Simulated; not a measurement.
**C on the 1x1 (110) surface of bcc Ta, one in a 2x2 cell, started at the site 'hollow Ta-Ta-Ta'**

Calculation: PBE (plane waves to 420 eV, PAW).

Set-up: 17 atoms, 6.8 Å thick at the start under the adsorbate (thin: gaps and levels are the slab's own); mesh 5x5x1; 0.1 eV smearing; dipole correction on; 8 atoms held, the rest relaxed; symmetry of the start imposed; no spin, no spin-orbit, no U, no dispersion correction. At the end it is bonded to 5 Ta. In PBE it is, or lies within 0.03 eV of, the lowest of the starts that converged.

* **adsorption energy against an atom of graphite**: -15.6 kcal/mol
* **work function of the top face**: 4.55 eV
* **change of the work function**: -0.22 eV
* **change of the step from the bottom to the top vacuum level, against the clean slab**: -0.21 eV
* **energy released by relaxation**: 3.44 eV
* **height of the binding atom over the mean of the host atoms within 0.3 Å of the top one**: 14.2 pm
* **nearest host atoms of the binding atom**: Ta at 2.00 Å, Ta at 2.00 Å, Ta at 2.18 Å
* **largest move of a host atom**: 0.38 Å
* **note**: the adsorbate left its starting site by 0.6 Å
* **cost**: roughly 11 core-minutes

A negative adsorption energy means that the adsorbate is more stable on the surface than in its reference.
